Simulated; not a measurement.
The parent structure is BaS in the rock salt structure (space group Fm-3m, No. 225; a = 6.3315 Å). Axes: x, y, z lie along the cube axes.

One thing is altered: compressive biaxial strain of 1.67 % in the plane normal to [111], as in epitaxy on a mismatched substrate; the out-of-plane cell vector and the atoms relax.

The values are results of PBEsol/PAW, no spin-orbit coupling, not measurements.

### Question
Give the band edges at the high-symmetry points of the new zone, measured from its valence-band maximum.

### Answer
| point | valence edge (eV) | conduction edge (eV) |
|---|---|---|
| Γ | 0.00 | 3.56 |
| T | -1.04 | 5.46 |
| H₂ | -0.42 | 4.18 |
| H₀ | -0.42 | 4.18 |
| L | -1.10 | 5.48 |
| S₀ | -0.46 | 3.29 |
| S₂ | -0.46 | 3.29 |
| F | -0.08 | 1.97 |

The gap is 1.97 eV, indirect, Γ → F.

No phonon test of stability was made. k-point labels follow each cell's own Brillouin zone.
